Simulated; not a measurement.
Start of a relaxation of (GaAs)16/(InAs)4 zinc blende (001) superlattice on GaAs:

```
CELL_PARAMETERS angstrom
      4.06417     0.00000     0.00000
      0.00000     4.06417     0.00000
      0.00000     0.00000    58.91147
ATOMIC_POSITIONS crystal
  Ga 0.00000 0.00000 0.00000
  As 0.50000 0.00000 0.02437
  Ga 0.50000 0.50000 0.04873
  As 0.00000 0.50000 0.07310
  Ga 0.00000 0.00000 0.09746
  As 0.50000 0.00000 0.12183
  Ga 0.50000 0.50000 0.14620
  As 0.00000 0.50000 0.17056
  Ga 0.00000 0.00000 0.19493
  As 0.50000 0.00000 0.21929
  Ga 0.50000 0.50000 0.24366
  As 0.00000 0.50000 0.26803
  Ga 0.00000 0.00000 0.29239
  As 0.50000 0.00000 0.31676
  Ga 0.50000 0.50000 0.34112
  As 0.00000 0.50000 0.36549
  Ga 0.00000 0.00000 0.38986
  As 0.50000 0.00000 0.41422
  Ga 0.50000 0.50000 0.43859
  As 0.00000 0.50000 0.46296
  Ga 0.00000 0.00000 0.48732
  As 0.50000 0.00000 0.51169
  Ga 0.50000 0.50000 0.53605
  As 0.00000 0.50000 0.56042
  Ga 0.00000 0.00000 0.58479
  As 0.50000 0.00000 0.60915
  Ga 0.50000 0.50000 0.63352
  As 0.00000 0.50000 0.65788
  Ga 0.00000 0.00000 0.68225
  As 0.50000 0.00000 0.70662
  Ga 0.50000 0.50000 0.73098
  As 0.00000 0.50000 0.75535
  In 0.00000 0.00000 0.78288
  As 0.50000 0.00000 0.81042
  In 0.50000 0.50000 0.83796
  As 0.00000 0.50000 0.86549
  In 0.00000 0.00000 0.89303
  As 0.50000 0.00000 0.92056
  In 0.50000 0.50000 0.94810
  As 0.00000 0.50000 0.97563
```

All values below come from PBE (plane waves to 420 eV, PAW). Spin–orbit coupling is left out. Its k-point mesh 8×8×1, Fermi–Dirac width 0.01 eV.

Held fixed: cell quantities a, b, angles; free forces relaxed under 0.02 eV/Å.

Problem. What does it relax into, and how much energy is released?

Solution. The energy falls by 0.041 eV, and the end has space group P-4m2, which the start had and the run cannot lower.

```
CELL_PARAMETERS angstrom
      4.06417     0.00000     0.00000
      0.00000     4.06417     0.00000
      0.00000     0.00000    59.22786
ATOMIC_POSITIONS crystal
  Ga 0.00000 0.00000 0.00171
  As 0.50000 0.00000 0.02596
  Ga 0.50000 0.50000 0.05021
  As 0.00000 0.50000 0.07443
  Ga 0.00000 0.00000 0.09868
  As 0.50000 0.00000 0.12291
  Ga 0.50000 0.50000 0.14716
  As 0.00000 0.50000 0.17140
  Ga 0.00000 0.00000 0.19566
  As 0.50000 0.00000 0.21991
  Ga 0.50000 0.50000 0.24417
  As 0.00000 0.50000 0.26843
  Ga 0.00000 0.00000 0.29269
  As 0.50000 0.00000 0.31696
  Ga 0.50000 0.50000 0.34122
  As 0.00000 0.50000 0.36549
  Ga 0.00000 0.00000 0.38976
  As 0.50000 0.00000 0.41403
  Ga 0.50000 0.50000 0.43829
  As 0.00000 0.50000 0.46256
  Ga 0.00000 0.00000 0.48681
  As 0.50000 0.00000 0.51108
  Ga 0.50000 0.50000 0.53532
  As 0.00000 0.50000 0.55958
  Ga 0.00000 0.00000 0.58382
  As 0.50000 0.00000 0.60807
  Ga 0.50000 0.50000 0.63230
  As 0.00000 0.50000 0.65655
  Ga 0.00000 0.00000 0.68077
  As 0.50000 0.00000 0.70502
  Ga 0.50000 0.50000 0.72927
  As 0.00000 0.50000 0.75331
  In 0.00000 0.00000 0.78151
  As 0.50000 0.00000 0.80948
  In 0.50000 0.50000 0.83748
  As 0.00000 0.50000 0.86549
  In 0.00000 0.00000 0.89351
  As 0.50000 0.00000 0.92150
  In 0.50000 0.50000 0.94948
  As 0.00000 0.50000 0.97767
```
